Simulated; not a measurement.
fcc Au (1 1 1) on alpha Ga2O3 (0 0 1) (film strained to the substrate, faces as cut)

A periodic stack without vacuum, fcc Au (1 1 1) on alpha Ga2O3 (0 0 1) (film strained to the substrate, faces as cut): substrate slab Ga12O18, film Au12, surface cells [[1, 0], [0, 1]] and [[1, 1], [-2, 1]], film strained by -0.7 and -0.7 %, faces Ga/Ga and Au/Au as cut (like faces can put a slab off its formula).

The start was prepared with a machine-learned potential, and the result is one local minimum, with the in-plane cell held and forces under 0.04 eV/Å; the film can end far from its bulk form.

All values below come from PBE (plane waves to 420 eV, PAW). Spin–orbit coupling is left out; the runs are not spin-polarised; PBE gaps are too small against experiment. Its k-point mesh 6×6×1, Fermi–Dirac width 0.05 eV.

interface area: 22.2 Å²
period: 24.28 Å
gaps between the outermost planes at the two interfaces: 2.40 and 2.41 Å
Au–Ga contacts across the interfaces within 1.22 times the sum of covalent radii: 6, mean 2.93 Å

```
CELL_PARAMETERS angstrom
      5.05713     0.00045    -0.08408
     -2.52805     4.37966     0.09624
     -2.95623     2.50675    24.36980
ATOMIC_POSITIONS crystal
  Ga 0.10847 0.92361 0.22662
  Ga 0.74037 0.32167 0.12583
  Ga 0.43315 0.60647 0.20149
  Ga 0.79826 0.21342 0.29396
  O  0.78172 0.96542 0.16677
  O  0.39745 0.26797 0.16674
  O  0.75686 0.56957 0.26062
  O  0.45202 0.87015 0.26062
  O  0.15157 0.26492 0.26066
  O  0.08416 0.65196 0.16667
  Ga 0.83963 0.13654 0.41311
  Ga 0.47424 0.52955 0.32056
  Ga 0.16416 0.81969 0.38780
  Ga 0.53267 0.42114 0.48873
  O  0.51586 0.17352 0.35387
  O  0.12108 0.47809 0.35391
  O  0.49134 0.77726 0.44781
  O  0.18844 0.09037 0.44781
  O  0.87512 0.47470 0.44781
  O  0.82041 0.87283 0.35388
  Ga 0.38262 0.69951 0.05612
  Ga 0.20440 0.74521 0.50336
  Ga 0.89024 0.04308 0.55843
  Ga 0.06854 0.99770 0.11115
  O  0.24292 0.39975 0.54097
  O  0.87104 0.69470 0.54139
  O  0.02989 0.34257 0.07337
  O  0.73462 0.67554 0.07332
  O  0.40218 0.04765 0.07339
  O  0.53843 0.06697 0.54118
  Au 0.58605 0.96571 0.65755
  Au 0.24859 0.29659 0.65755
  Au 0.91775 0.63434 0.65739
  Au 0.95244 0.90016 0.75815
  Au 0.62009 0.23457 0.75756
  Au 0.28623 0.56738 0.75752
  Au 0.32066 0.83507 0.85641
  Au 0.98684 0.16803 0.85707
  Au 0.65296 0.50082 0.85703
  Au 0.68604 0.76764 0.95707
  Au 0.35391 0.09896 0.95704
  Au 0.02287 0.43660 0.95692
```
